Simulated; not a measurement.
A periodic model of amorphous Si$_{20}$P$_{4}$O$_{50}$:

```yaml
crystal:
  lattice:
    - [10.38176, 0.06445, -0.01142]
    - [0.06445, 9.94817, -0.03265]
    - [-0.01142, -0.03265, 10.73286]
  atoms:
    - { symbol: Si, position: [0.73985, 0.48213, 0.08068] }
    - { symbol: Si, position: [0.09565, 0.42625, 0.32989] }
    - { symbol: Si, position: [0.00810, 0.27129, 0.56632] }
    - { symbol: Si, position: [0.62118, 0.26611, 0.24004] }
    - { symbol: Si, position: [0.18761, 0.71009, 0.38533] }
    - { symbol: Si, position: [0.39189, 0.96358, 0.67246] }
    - { symbol: Si, position: [0.71083, 0.01907, 0.07386] }
    - { symbol: Si, position: [0.83072, 0.77558, 0.17473] }
    - { symbol: Si, position: [0.33997, 0.24474, 0.35877] }
    - { symbol: Si, position: [0.85298, 0.01568, 0.64336] }
    - { symbol: Si, position: [0.98916, 0.01771, 0.14284] }
    - { symbol: Si, position: [0.94574, 0.88956, 0.38595] }
    - { symbol: Si, position: [0.60516, 0.60395, 0.84528] }
    - { symbol: Si, position: [0.99646, 0.33097, 0.07933] }
    - { symbol: Si, position: [0.12593, 0.33875, 0.81417] }
    - { symbol: Si, position: [0.62642, 0.90807, 0.82226] }
    - { symbol: Si, position: [0.45818, 0.26387, 0.62363] }
    - { symbol: Si, position: [0.12742, 0.06428, 0.70363] }
    - { symbol: Si, position: [0.45101, 0.75739, 0.46678] }
    - { symbol: Si, position: [0.72262, 0.27555, 0.49966] }
    - { symbol: P, position: [0.39438, 0.77178, 0.19704] }
    - { symbol: P, position: [0.60674, 0.52354, 0.57625] }
    - { symbol: P, position: [0.27996, 0.04976, 0.16092] }
    - { symbol: P, position: [0.38437, 0.43657, 0.85442] }
    - { symbol: O, position: [0.70472, 0.87506, 0.14773] }
    - { symbol: O, position: [0.46181, 0.33679, 0.76705] }
    - { symbol: O, position: [0.28594, 0.09816, 0.30573] }
    - { symbol: O, position: [0.72252, 0.44551, 0.50954] }
    - { symbol: O, position: [0.23450, 0.94436, 0.69140] }
    - { symbol: O, position: [0.15187, 0.97277, 0.14171] }
    - { symbol: O, position: [0.34973, 0.24919, 0.50987] }
    - { symbol: O, position: [0.38467, 0.92601, 0.16169] }
    - { symbol: O, position: [0.30985, 0.68992, 0.48228] }
    - { symbol: O, position: [0.66731, 0.75257, 0.85470] }
    - { symbol: O, position: [0.72778, 0.23749, 0.35518] }
    - { symbol: O, position: [0.23799, 0.36137, 0.32005] }
    - { symbol: O, position: [0.10235, 0.14002, 0.56805] }
    - { symbol: O, position: [0.87267, 0.93528, 0.51644] }
    - { symbol: O, position: [0.57757, 0.66435, 0.51755] }
    - { symbol: O, position: [0.85545, 0.77086, 0.32798] }
    - { symbol: O, position: [0.44494, 0.89981, 0.53946] }
    - { symbol: O, position: [0.38099, 0.40480, 0.98683] }
    - { symbol: O, position: [0.85251, 0.19979, 0.57819] }
    - { symbol: O, position: [0.95901, 0.84366, 0.11750] }
    - { symbol: O, position: [0.66461, 0.54729, 0.70744] }
    - { symbol: O, position: [0.25615, 0.73108, 0.24756] }
    - { symbol: O, position: [0.60742, 0.21827, 0.58026] }
    - { symbol: O, position: [0.03429, 0.18423, 0.12817] }
    - { symbol: O, position: [0.00604, 0.34607, 0.43467] }
    - { symbol: O, position: [0.95156, 0.02039, 0.29677] }
    - { symbol: O, position: [0.84562, 0.36532, 0.04934] }
    - { symbol: O, position: [0.63455, 0.13930, 0.14778] }
    - { symbol: O, position: [0.48371, 0.77599, 0.31968] }
    - { symbol: O, position: [0.42087, 0.11814, 0.68758] }
    - { symbol: O, position: [0.16642, 0.17860, 0.80549] }
    - { symbol: O, position: [0.06618, 0.37313, 0.94773] }
    - { symbol: O, position: [0.02665, 0.36192, 0.69200] }
    - { symbol: O, position: [0.44797, 0.68770, 0.09731] }
    - { symbol: O, position: [0.85953, 0.05675, 0.05073] }
    - { symbol: O, position: [0.03185, 0.43570, 0.19365] }
    - { symbol: O, position: [0.64635, 0.41502, 0.18465] }
    - { symbol: O, position: [0.72310, 0.97311, 0.71295] }
    - { symbol: O, position: [0.97829, 0.01320, 0.73433] }
    - { symbol: O, position: [0.80045, 0.62287, 0.12864] }
    - { symbol: O, position: [0.09171, 0.83438, 0.42256] }
    - { symbol: O, position: [0.48515, 0.44236, 0.56454] }
    - { symbol: O, position: [0.10235, 0.57678, 0.38742] }
    - { symbol: O, position: [0.48133, 0.27361, 0.30460] }
    - { symbol: O, position: [0.47824, 0.88716, 0.77723] }
    - { symbol: O, position: [0.63605, 0.00604, 0.94027] }
    - { symbol: O, position: [0.32072, 0.15108, 0.07163] }
    - { symbol: O, position: [0.44854, 0.58197, 0.82505] }
    - { symbol: O, position: [0.24577, 0.44301, 0.78597] }
    - { symbol: O, position: [0.66341, 0.50777, 0.94977] }
```

Methods: PBE, scalar-relativistic without spin-orbit coupling; r2SCAN, scalar-relativistic without spin-orbit coupling; HSE06, scalar-relativistic without spin-orbit coupling. Neutral PBE cell, which sets geometry, pressure and energy: sampling: a 2×2×2 Γ-centred mesh; Fermi-Dirac width 0.02 eV; no spin polarisation. Exact exchange is cut at the faces of this 10 Å cell, which leaves hybrid gaps a finite-size error.

It comes from a melt-quench run on a machine-learned potential (CHGNet), relaxed afterwards by DFT. O atoms were pushed apart during the dynamics, to hinder bonds among them. The hot cell started wider than the set density and was brought back towards it in steps. It is the lowest in DFT energy of 2 quenches. It is a model cell: composition and starting density were chosen by hand, and all elements were melted together. No dispersion term was used. The quench was far faster than any real one, so the model tends to hold more defects than a real film. A cell of this size samples the disorder only roughly. Volume and shape were free in the relaxation.

**Question.** Give the pressure, the energy against reference phases and the spacing of the highest filled and lowest empty levels.

**Answer.** 
- Pressure on a 2×2×2 Γ-centred mesh = 0.01 GPa
- Largest force and stress component on that mesh (the relaxation ran on the zone centre alone) = 0.03 eV/Å and 0.0 GPa
- Energy relative to alpha cristobalite + P2O5 (Fdd2) (lowest mix at this level among the phases computed, not always the ambient ones) = 0.089 eV/atom
- Level gap on a 2×2×2 Γ-centred mesh (PBE) = 3.61 eV
- Level gap at the zone centre (PBE) = 3.61 eV
- Level gap at the zone centre (r2SCAN) = 4.31 eV
- Level gap at the zone centre (HSE06) = 5.41 eV
- Distance between the nearest levels spread over more than a fifth of the atoms or a third of the atoms of their main element (six at least) (PBE, zone centre) = 4.69 eV

**Question.** At PBE and the zone centre, how localised are the states just below and above the Fermi level (participation number: the atoms over which a state spreads)?

**Answer.** The highest filled state is spread over 6.8 atoms' worth, largest on O71, with weights by element (charge in smoothed Voronoi cells) O 0.94, P 0.03, Si 0.03. The lowest empty state is spread over 18.3 atoms' worth, largest on Si10, with weights by element (charge in smoothed Voronoi cells) O 0.61, Si 0.37, P 0.03.

At PBE the levels at the filled edge of the gap are localised (band-tail or defect states), and the nearest spread-out levels lie 4.7 eV apart at the zone centre.

Cut-offs for bonds: Si-Si 2.60 Å, Si-P 2.55 Å, Si-O 2.10 Å, P-P 2.50 Å, P-O 2.08 Å, O-O 1.58 Å. Two cations that share two anions don't count as bonded, nor two that share one unless they lie closer than Si-Si 2.38 Å, Si-P 2.33 Å, P-P 2.29 Å.

Added carriers, by PBE, scalar-relativistic without spin-orbit coupling on the zone centre alone. Charged cells keep the cell fixed and stand in a uniform background, with no image correction, at a width of 0.01 eV; where the count is odd the moment is locked at 1 μB, unless the neutral cell bore moments. Each starts from the undistorted neutral geometry alone. PBE's self-interaction favours spread-out carriers, so it can miss traps that a hybrid finds.

**Question.** What happens at PBE when the cell takes an extra electron and the atoms relax?

**Answer.** Relaxation lowers the charged cell by 1.76 eV. The largest moves are O43 0.76 Å, O62 0.76 Å, O63 0.60 Å, O36 0.54 Å. The level that holds the added charge spreads over 3.0 atoms' worth, most on Si10 (weight 0.55): a localised (trapped) carrier, which neighbours of that atom can share. Bonds broken: Si10-O43. Made neutral again at that geometry, the cell lies +1.60 eV from the neutral start (a closed shell was imposed there, with levels 0.10 eV apart, so this is an upper bound).

**Question.** What happens at PBE when the cell takes a hole and the atoms relax?

**Answer.** Relaxation lowers the charged cell by 0.25 eV. The largest moves are O71 0.15 Å, O27 0.11 Å, O44 0.10 Å, O42 0.09 Å. The level that was emptied spreads over 7.3 atoms' worth, most on O44 (weight 0.22): a partly localised carrier. No bond crosses its cut-off with a change of over 0.15 Å. Made neutral again at that geometry, the cell lies +0.32 eV from the neutral start.

A PBE run started with 1 μB on atoms that lack a bond or may hold spare charge lost its moments; other starts weren't tried.
